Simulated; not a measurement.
Band offset of GaN/Al0.5In0.5N (10-10) on GaN by the potential line-up, from a (10-10) superlattice of 4 layers of GaN and 6 of Al0.5In0.5N (both in the wurtzite type), in-plane lattice that of GaN; the cell holds Ga16N40In12Al12 (the alloy is one fixed pattern in a 16-atom cell, repeated, and so ordered). Offsets are the edge of Al0.5In0.5N less that of GaN.

Levels used, each named beside its values: PBE (plane waves to 420 eV, PAW); HSE06 (plane waves to 420 eV, PAW). Geometries and values that name no level are of the first. Scalar-relativistic, without spin–orbit coupling; PBE gaps are too small against experiment. Its k-point mesh 5×6×1, Fermi–Dirac width 0.01 eV. HSE06 ran on meshes of its own (6×4×4, 3×3×3); its edges and gaps are taken over the mesh and over extra points off it, mostly where PBE has its edges.

```json
[
 {"quantity (eV)": "valence edge over the bulk's mean potential (HSE06)", "GaN": "3.312", "Al0.5In0.5N": "4.053"},
 {"quantity (eV)": "conduction edge over the same (HSE06)", "GaN": "6.249", "Al0.5In0.5N": "6.467"}
]
```

In the superlattice the mean electrostatic potential energy in Al0.5In0.5N lies -0.720 eV against that in GaN (PBE).

Problem. Work out the offsets.

Solution. Valence: 4.053 − (3.312) + (-0.720) = +0.021 eV. Conduction: 6.467 − (6.249) + (-0.720) = -0.502 eV.
